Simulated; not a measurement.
Start of a relaxation of fcc Ir (0 0 1) on zinc-blende GaP (0 0 1) (film strained to the substrate, started from cuts of the bulks and a machine-learned relaxation; slabs Ga5P6 and Ir12, which can lie off the formulas), prepared with a machine-learned potential:

```
CELL_PARAMETERS angstrom
      3.89423     0.00000     0.03239
      0.00000     3.89423    -0.02424
     -1.70723     0.14255    26.25988
ATOMIC_POSITIONS crystal
  Ga 0.02481 0.92695 0.18144
  Ga 0.49654 0.41481 0.07702
  Ga 0.09572 0.93303 0.39031
  Ga 0.56212 0.43729 0.28587
  Ga 0.62651 0.42711 0.49407
  P  0.00871 0.42477 0.12960
  P  0.29903 0.90336 0.02173
  P  0.08133 0.43337 0.33849
  P  0.54487 0.93583 0.23332
  P  0.14706 0.40228 0.55197
  P  0.61436 0.92703 0.44208
  Ir 0.19565 0.39894 0.68079
  Ir 0.69204 0.90041 0.67381
  Ir 0.66566 0.40133 0.60159
  Ir 0.16591 0.90162 0.60200
  Ir 0.24794 0.39628 0.82459
  Ir 0.74290 0.89762 0.82327
  Ir 0.72042 0.39835 0.75105
  Ir 0.21537 0.89715 0.75015
  Ir 0.31110 0.40068 0.97396
  Ir 0.79550 0.89783 0.97161
  Ir 0.77512 0.39728 0.90022
  Ir 0.26771 0.89730 0.89381
```

Level of theory: PBE (plane waves to 420 eV, PAW). Scalar-relativistic, without spin–orbit coupling; the runs are not spin-polarised. Its k-point mesh 8×8×1, Fermi–Dirac width 0.05 eV.

Held fixed: cell quantities a, b, gamma; free forces relaxed under 0.04 eV/Å.

Task: What does it relax into, and how much energy is released?

Result: The energy falls by 0.372 eV, and the end has space group Amm2.

```
CELL_PARAMETERS angstrom
      3.89436    -0.00021    -0.00175
     -0.00001     3.89424    -0.02273
     -1.93737     0.15266    26.24722
ATOMIC_POSITIONS crystal
  Ga 0.96062 0.91082 0.18164
  Ga 0.40874 0.41107 0.07808
  Ga 0.06545 0.91087 0.39152
  Ga 0.51298 0.41085 0.28658
  Ga 0.61696 0.41089 0.49517
  P  0.93433 0.41083 0.12915
  P  0.38059 0.91100 0.02227
  P  0.03920 0.41086 0.33904
  P  0.48689 0.91085 0.23411
  P  0.14494 0.41088 0.55094
  P  0.59170 0.91088 0.44404
  Ir 0.20836 0.41088 0.67774
  Ir 0.70774 0.91086 0.67657
  Ir 0.67070 0.41087 0.60257
  Ir 0.17039 0.91088 0.60192
  Ir 0.28135 0.41089 0.82374
  Ir 0.78128 0.91091 0.82356
  Ir 0.74428 0.41088 0.74950
  Ir 0.24444 0.91089 0.74994
  Ir 0.35511 0.41097 0.97111
  Ir 0.85495 0.91095 0.97105
  Ir 0.81800 0.41091 0.89682
  Ir 0.31739 0.91090 0.89569
```
